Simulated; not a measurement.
Unnamed-code run on Ca2AsI (R3m, 4 atoms in the cell): self-consistent single point.

Computed with LDA (PW92), default PAW files made with PBE (plane waves; the unnamed code).

The change in words: lattice scaled by 0.98; kpoints.mp_grid.grid: 7 7 7 → 6 6 6. Reference geometry:
```
Ca2AsI
1.0
    2.20485     1.27297     7.47320
   -2.20485     1.27297     7.47320
    0.00000    -2.54594     7.47320
Ca As I
2 1 1
Direct
  0.23351   0.23351   0.23351
  0.76872   0.76872   0.76872
  0.50000   0.50000   0.50000
  0.00000   0.00000   0.00000
```

Reference input (self-consistent single point, DFT, LDA (PW92), plane waves, default PAW files made with PBE): basis.ecutwfc = 420 eV; kpoints.mp_grid.grid = 7 7 7; hamiltonian.xc = lda; hamiltonian.pseudopotentials = {kind: paw} (the program's default PAW files); scf.occupations.method = fixed. This run's input differs from it in these lines:

Unnamed-code input:
```diff
@@ -3,5 +3,5 @@
   lattice:
-    - [2.204845, 1.272967, 7.473200]
-    - [-2.204845, 1.272967, 7.473200]
-    - [0.000000, -2.545935, 7.473200]
+    - [2.160748, 1.247508, 7.323736]
+    - [-2.160748, 1.247508, 7.323736]
+    - [0.000000, -2.495016, 7.323736]
   atoms:
@@ -14,3 +14,3 @@
 kpoints:
-  mp_grid: { grid: [7, 7, 7] }
+  mp_grid: { grid: [6, 6, 6] }
 hamiltonian:
```

The program printed (abridged):

```
SCF iter   1: F=—  HF=-15680.634110 eV  |F-HF|=—  |Δ(HF+E_count)|=         —  Δρ=4.54e-3  dr2=1.19e-2  ethr=1.77e-3  ⟨swp⟩=6.0  Hψ=4347  notcnv=0  defer=108
all-band conjugate gradients solve this SCF's bands
preconditioner: auto → Resta (q_TF=auto, 2.379 Å⁻¹)
SCF iter   2: F=—  HF=-15680.632029 eV  |F-HF|=—  |Δ(HF+E_count)|=   2.08e-3  Δρ=2.49e-3  dr2=4.09e-3  ethr=2.28e-5  ⟨swp⟩=3.2  Hψ=1716  notcnv=0  defer=125
   [... lines left out ...]
SCF iter   4: F=—  HF=-15680.631609 eV  |F-HF|=—  |Δ(HF+E_count)|=   1.41e-5  Δρ=9.02e-5  dr2=7.52e-6  ethr=2.80e-7  ⟨swp⟩=2.0  Hψ=1787  notcnv=0  defer=123
SCF iter   5: F=—  HF=-15680.631612 eV  |F-HF|=—  |Δ(HF+E_count)|=   3.35e-6  Δρ=2.39e-5  dr2=7.92e-7  ethr=1.45e-8  ⟨swp⟩=2.0  Hψ=1591  notcnv=0  defer=122
SCF iter   6: F=—  HF=-15680.631612 eV  |F-HF|=—  |Δ(HF+E_count)|=   1.12e-7  Δρ=9.13e-6  dr2=9.76e-8  ethr=1.92e-10  ⟨swp⟩=17.0  Hψ=7185  notcnv=0
SCF iter   7: F=-15680.631612 eV  HF=-15680.631612 eV  |F-HF|=3.83e-9  |Δ(HF+E_count)|=   4.79e-8  Δρ=3.05e-6  dr2=1.04e-8  ethr=1.88e-10  ⟨swp⟩=4.4  Hψ=3411  notcnv=0
SCF 1 converged in 7 iterations: F = -15680.631612 eV  dr2 = 1.04e-8
Free energy (F): -15680.631612 eV
Internal energy: -15680.631612 eV  (E = F + TS)
E sigma→0 (E₀):  -15680.631612 eV
Fermi energy:    7.226097 eV
--- Forces (eV/Å), atoms counted from 1 ---
  atom   1  Ca     0.00000000     0.00000000    -0.18203228
  atom   2  Ca     0.00000000    -0.00000000     0.05485975
  atom   3  As     0.00000000     0.00000000     0.09982145
  atom   4  I      0.00000000     0.00000000     0.02738153
--- Stress (GPa, compression-positive) ---
       -1.581110       0.000000       0.000000
        0.000000      -1.581110      -0.000000
        0.000000      -0.000000      -1.574801
  P = ⅓ Tr σ = -1.5790 GPa (-15.790 kbar)
  The stress holds the Pulay correction. Without it, at fixed plane waves, as pw.x and ABINIT print it: P = -1.5965 GPa
```

The run converged in 7 iterations. Against the reference run the free energy drops by 29.8 meV/atom, the pressure goes from -3.52 to -1.58 GPa, the largest force goes from 0.364 to 0.182 eV/Å and the gap on the mesh goes from 1.426 to 1.295 eV. The two meshes sample different k-points, so this change of the gap can't be put down to the compression alone: at Γ, which both meshes hold, the direct gap widens.

The starting cell comes from a database of computed structures (which also holds hypothetical and non-ambient phases and stackings), without a prior relaxation at this level. Its lattice was rescaled by up to half a per cent. One atom was moved a little off its site on purpose. For this run, on top of that: lattice scaled by 0.98. Spin-orbit coupling is off. The unnamed code's pressure includes its estimate of the finite-basis (Pulay) stress.
